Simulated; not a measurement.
Input and output of a self-consistent single point for Cs₂InAgBr₆ (Fm-3m, 10 atoms in the cell) (unnamed code).

Level of theory: HSE06, default PAW files made with PBE (plane waves; the unnamed code).

```
Cs2InAgBr6
1.0
    0.00000     5.64792     5.64792
    5.64792     0.00000     5.64792
    5.64792     5.64792     0.00000
Cs In Ag Br
2 1 1 6
Direct
  0.75000   0.75000   0.75000
  0.25000   0.25000   0.25000
  0.00000   0.00000   0.00000
  0.50000   0.50000   0.50000
  0.75600   0.24400   0.24400
  0.24400   0.75600   0.75600
  0.24400   0.75600   0.24400
  0.75600   0.24400   0.75600
  0.24400   0.24400   0.75600
  0.75600   0.75600   0.24400
```

Reference input (self-consistent single point, DFT, HSE06, plane waves, default PAW files made with PBE): basis.ecutwfc = 420 eV; kpoints.mp_grid.grid = 2 2 2; hamiltonian.xc = hse06; hamiltonian.pseudopotentials = {kind: paw} (the program's default PAW files); scf.occupations.method = gaussian; scf.occupations.width = 0.05 eV. This run's input differs from it in these lines:

Unnamed-code input:
```diff
@@ -18,3 +18,3 @@
 basis:
-  ecutwfc: 420.0
+  ecutwfc: 485.0
 kpoints:
```

Log, with long lists cut:

```
   [... inner SCF lines left out ...]
SCF 1 stopped early in 5 iterations: F = -41240.464869 eV  dr2 = 2.63e-6
Functional: x = pbe(κ = 0.804, μ = 0.2195149727645171) + 0.25 (exact − pbe) at short range (hse, ω = 0.20786987370883472 Å⁻¹), c = pbe(β = 0.06672455060314922); HSE06 as pw.x's `hse` composes it (authors' and Libxc's form: `xc: wpbeh`)
Exchange kernel: α = 0.2500, screened, ω = 0.2079 Å⁻¹, Wigner–Seitz truncation, v(0) = 1026.6685 eV·Å³, q-mesh 2×2×2, nearest image of the exchange supercell L = 15.97 Å, pair-density grid 32×32×32, without the augmentation charges, whose exchange [...]
SCF 2 stopped early in 8 iterations: F = -41269.528574 eV  dr2 = 1.82e-6
hybrid outer 1: dexx = +3.069e-2 eV, tail = 6.19e-5 eV
Exchange kernel: α = 0.2500, screened, ω = 0.2079 Å⁻¹, Wigner–Seitz truncation, v(0) = 1026.6685 eV·Å³, q-mesh 2×2×2, nearest image of the exchange supercell L = 15.97 Å, pair-density grid 32×32×32, without the augmentation charges, whose exchange [...]
SCF 3 converged in 5 iterations: F = -41269.529567 eV  dr2 = 1.24e-9
hybrid outer 2: dexx = +9.036e-7 eV, tail = 2.87e-8 eV, Δε = 3.09e-3 eV (about 6.40e-5 eV left of the loop's levels), ΔF = 5.29e-3 eV/Å (tail 6.55e-4)
hybrid SCF converged: 2 outer / 13 inner (+5 warm-up), last move |dexx| = 9.04e-7 eV, tail = 2.87e-8 eV
Stability not checked (fock_operator)
Free energy (F): -41269.529568 eV
Frozen-core exchange: fock
Internal energy: -41269.529568 eV  (E = F + TS)
E sigma→0 (E₀):  -41269.529568 eV
Fermi energy:    2.964066 eV
--- Forces (eV/Å), atoms counted from 1 ---
  atom   1  Cs     0.00000000     0.00000000    -0.00000000
  atom   2  Cs     0.00000000     0.00000000    -0.00000000
  atom   3  In     0.00000000    -0.00000000     0.00000000
  atom   4  Ag    -0.00000000    -0.00000000     0.00000000
   [... lines left out ...]
  atom  10  Br    -0.00000000    -0.00000000     0.37036922
--- Stress (GPa, compression-positive) ---
       -1.063242      -0.000000       0.000000
       -0.000000      -1.063242      -0.000000
       -0.000000      -0.000000      -1.063242
  P = ⅓ Tr σ = -1.0632 GPa (-10.632 kbar)
  The stress holds the Pulay correction. Without it, at fixed plane waves, as pw.x and ABINIT print it: P = -1.0863 GPa
```

The run converged, with 18 iterations in all over 3 SCF loops. Against the reference run the free energy drops by 1.9 meV/atom, the pressure stays at -1.06 GPa, the largest force stays at 0.370 eV/Å and the gap on the mesh stays at 1.306 eV.

The starting cell comes from a database of computed structures (which also holds hypothetical and non-ambient phases and stackings), without a prior relaxation at this level. Its lattice was rescaled by a random factor within 2.5 % of one. The unnamed code's pressure includes its estimate of the finite-basis (Pulay) stress.

Cost on one core of a shared machine: roughly 90 s.
